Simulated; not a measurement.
Surface: Si(100) 2x1 dimer surface, one row of 4 dimers, 5 layers, bottom layer H-capped and fixed, every top atom capped by H; cell 7.7 x 15.3 Å; two neighbouring H replaced by OH; about 5 Å thick over the host's atoms, 24 atoms held; the lower dihydride is canted and the layers over it are shifted sideways by a few tenths of an Å, alike in all states. Calculation: PBE-D3(BJ) (plane waves to 420 eV, PAW). k mesh 2 x 1 x 1. The slab states were run without spin polarisation. Slab thickness, cell and mesh are as stated and are not converged limits. All energies are electronic energies at 0 K, without vibrations. Each state was relaxed from one prepared geometry.

End state of this step: H2O attacks the fragment of SiH4 (twice exchanged) and H2 forms. Atoms near the product:

```
atom     x (Å)  y (Å)   z (Å)
------  ------  -----  ------
Si(1)    9.342  4.473   7.597
Si(3)   11.741  4.474   7.601
H(30)    8.806  4.459   9.001
H(31)   12.273  4.463   9.005
Si(32)   9.213  8.319   7.681
Si(34)  11.862  8.316   7.686
O(62)   12.947  8.341   8.978
O(64)    8.116  8.357   8.965
Si(a0)   6.700  7.609   9.403
H(a3)   10.447  6.905  10.673
H(a4)    6.707  6.265   8.766
O(c0)    6.652  7.552  11.042
H(c1)   10.140  6.238  10.507
H(c2)    7.514  7.491  11.479
```

Question: What energy does it take to move H2 into the gas, one a cell, with the surface relaxed behind it, and what are its closest contacts before it leaves?

Answer: 0.10 eV. Its closest contacts to the rest of the cell: H(c1)...H(30) 2.69 Å, H(c1)...H(c2) 3.07 Å, H(a3)...H(c2) 3.10 Å.
